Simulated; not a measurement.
Band-edge transport in semiconductors and insulators: CdSe (P6_3mc) under several functionals (unnamed code without spin-orbit coupling). The PBE cell:

```
CELL_PARAMETERS angstrom
      4.38276     0.00000     0.00000
     -2.19138     3.79559     0.00000
      0.00000     0.00000     7.15501
ATOMIC_POSITIONS crystal
  Cd 0.66667 0.33333 0.50007
  Cd 0.33333 0.66667 0.00007
  Se 0.66667 0.33333 0.87579
  Se 0.33333 0.66667 0.37579
```

| Functional | cell relaxed with | volume (Å³/atom) | band gap | electron conductivity mass | hole conductivity mass | Seebeck coefficient, n-type 1e19 cm⁻³ |
|---|---|---|---|---|---|---|
| PBE | PBE | 29.76 | 0.54 eV | 0.070 mₑ | 1.20 mₑ | -51 μV/K |
| PBEsol | PBEsol | 28.13 | 0.54 eV | 0.067 mₑ | 1.09 mₑ | -49 μV/K |

For the band gap, PBE gives 0.54 eV and PBEsol 0.54 eV: the two agree within 2 %.

The PBE and PBEsol rows stand on cells whose volumes differ by 5.8 %, so the difference holds the effect of the cell as well as that of the functional.

Masses are for dilute carriers at 300 K, harmonic means over directions unless an axis is named. Seebeck coefficients are for the stated density at 300 K, with one relaxation time for all states and whether or not that doping can be reached. Spin-orbit coupling is left out; without it hole values are far off for these elements.
